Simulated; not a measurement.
Results of r²SCAN+rVV10 (PAW) for BaAl4 (I4/mmm, No. 139).

The run printed, among other lines:

```
Relaxation: its limit of steps is 80 (relax.max_steps)
Crystal: 5 atoms, lattice volume = 112.434 Å³
Basis set: ecut = 560 eV, 3429 PW (Γ), FFT grids on a1+a3, a2+a3, a3, exchange–correlation on 108×108×150 points (27 copies of the dense FFT grid, shifted against one another)
Bands: 16, of which v1, the nominal top of the filled ones, is band 11 counted from 1 (10 counted from 0)
Symmetry: 16 space group operations
Space group: I4/mmm (ITA 139), of the structure as read, at distance tolerance 4.8e-5 Å
k-points: 480 of 5832
Functional: x = r2scan, c = r2scan + rvv10(b = 11.95, C = 0.0093); τ floored in thin density (d = 2e-4 eV/Å³)
SCF iter   1: F=—  HF=-8123.490637 eV  |F-HF|=—  |Δ(HF+E_count)|=         —  Δρ=3.43e-3  dr2=1.81e-2  dr2_τ=1.92e-2
SCF iter   2: F=—  HF=-8123.609487 eV  |F-HF|=—  |Δ(HF+E_count)|=   1.19e-1  Δρ=2.54e-3  dr2=1.15e-2  dr2_τ=1.66e-4
  ...
SCF 1 converged in 7 iterations: F = -8123.609421 eV  dr2 = 1.06e-8
Crystal: 5 atoms, lattice volume = 112.434 Å³
Initial density: handed on by an earlier stage of this run
SCF 2 converged in 5 iterations: F = -8123.610013 eV  dr2 = 3.03e-8
Crystal: 5 atoms, lattice volume = 112.434 Å³
SCF 3 converged in 4 iterations: F = -8123.610191 eV  dr2 = 3.08e-8
Crystal: 5 atoms, lattice volume = 112.434 Å³
SCF iter   4: F=—  HF=-8123.610191 eV  |F-HF|=—  |Δ(HF+E_count)|=  2.06e-10  Δρ=1.34e-7  dr2=4.17e-11  dr2_τ=9.72e-13
SCF iter   5: F=-8123.610191 eV  HF=-8123.610191 eV  |F-HF|=2.73e-12  |Δ(HF+E_count)|=  4.55e-12  Δρ=4.43e-8  dr2=3.65e-12  dr2_τ=1.32e-13
SCF 4 converged in 5 iterations: F = -8123.610191 eV  dr2 = 3.65e-12
SCF converged after 5 iterations
Free energy (F): -8123.610191 eV
Internal energy: -8123.600547 eV  (E = F + TS)
E sigma→0 (E₀):  -8123.605369 eV
Fermi energy:    7.838630 eV
--- Forces (eV/Å), atoms counted from 1 ---
  atom   1  Ba    -0.00000000     0.00000000     0.00000000
  atom   2  Al     0.00000000     0.00000000     0.00000000
  atom   3  Al    -0.00000000     0.00000000     0.00000000
  atom   4  Al     0.00000000     0.00000000    -0.00053727
  atom   5  Al     0.00000000     0.00000000     0.00053727
--- Stress (GPa, compression-positive) ---
        2.471422       0.000000       0.000000
        0.000000       2.471422       0.000000
       -0.000000       0.000000       2.478076
  P = ⅓ Tr σ = 2.4736 GPa (24.736 kbar)
```

### Question
Write an input file that could have produced this run (the log leaves some choices open).

### Answer
One answer among several that fit: 
Input:
```yaml
crystal:
  lattice:
    - [-2.2455409225, 2.2455409225, 5.5743591279]
    - [2.2455409225, -2.2455409225, 5.5743591279]
    - [2.2455409225, 2.2455409225, -5.5743591279]
  atoms:
    - { symbol: Ba, position: [0.0, 0.0, 0.0] }
    - { symbol: Al, position: [0.75, 0.25, 0.5] }
    - { symbol: Al, position: [0.25, 0.75, 0.5] }
    - { symbol: Al, position: [0.3808300171, 0.3808300171, 0.0] }
    - { symbol: Al, position: [0.6191699829, 0.6191699829, 0.0] }
basis:
  ecutwfc: 560
  ecutrho_ratio: 4
  xc_grid: 3
kpoints:
  mp_grid: { grid: [18, 18, 18] }
hamiltonian:
  xc: r2scan
  dispersion: rvv10
  pseudopotentials: { kind: paw }
scf:
  occupations: { method: fermi_dirac, width: 0.05 }
output:
  forces: true
  stress: true
  eigenvalues: true
relax:
  f_tol: 0.004
  escape_saddle: false
  max_steps: 80
  cell: { stress_tol: 0.02, fix: [volume] }
```

The cell is one volume of an energy–volume scan, off the minimum.

The PAW data were made under PBE.

Computing time: roughly 5 core-minutes.
